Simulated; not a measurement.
The reference is TiB2 (space group P6/mmm, No. 191).

```cif
data_B2Ti
_chemical_formula_sum 'Ti1 B2'
_space_group_name_H-M_alt 'P 1'
_space_group_IT_number 1
_cell_length_a 3.02469
_cell_length_b 3.02469
_cell_length_c 3.22263
_cell_angle_alpha 90.000
_cell_angle_beta 90.000
_cell_angle_gamma 120.000
loop_
_space_group_symop_operation_xyz
  'x, y, z'
loop_
_atom_site_label
_atom_site_type_symbol
_atom_site_fract_x
_atom_site_fract_y
_atom_site_fract_z
_atom_site_occupancy
Ti1 Ti 0.00000 0.00000 0.00000 1
B1 B 0.33333 0.66667 0.50000 1
B2 B 0.66667 0.33333 0.50000 1
```

The other end (x = 1) is HfB$_{2}$ (space group P6/mmm, No. 191): 9.88 Å³/atom, gap zero.

All numbers come from r2SCAN (PAW; 500 eV plane waves; spin-orbit coupling left out).

Base values:

```
Item                                Value
-----------------------------  ----------
Shortest interatomic distance  3.300 bohr
Band gap                             zero
```

The change: Hf replaces 50.0 % of the Ti, ordered in a cell of 12 atoms (starting symmetry C2/m) and fully relaxed.

Tabulated Pauling electronegativity and covalent radius: Ti 1.54, 1.60 Å; Hf 1.30, 1.75 Å.

Starting cell:

```
HfTiB4
1.0
   -3.10372     0.00000     0.00000
    1.55186    -2.68790    -3.30683
    0.00000    -5.37580     6.61365
Ti Hf B
2 2 8
Direct
  0.00000   0.00000   0.00000
  0.25000   0.50000   0.75000
  0.50000   0.00000   0.50000
  0.75000   0.50000   0.25000
  0.70833   0.41667   0.95833
  0.95833   0.91667   0.70833
  0.20833   0.41667   0.45833
  0.45833   0.91667   0.20833
  0.29167   0.58333   0.04167
  0.54167   0.08333   0.79167
  0.79167   0.58333   0.54167
  0.04167   0.08333   0.29167
```

Q: Estimate the effect on the mixing energy, shortest interatomic distance and band gap.

A: The mixing energy is +0.03 eV/atom (to 0.01 eV only: unlike meshes or grids); the shortest interatomic distance is nearly the same (3.300 bohr against 3.299 bohr); the band gap is still zero.

These are small ordered cells, not random alloys; other orderings at the same x differ. Whether these cells are dynamically stable was not tested. All final runs are without spin polarisation.
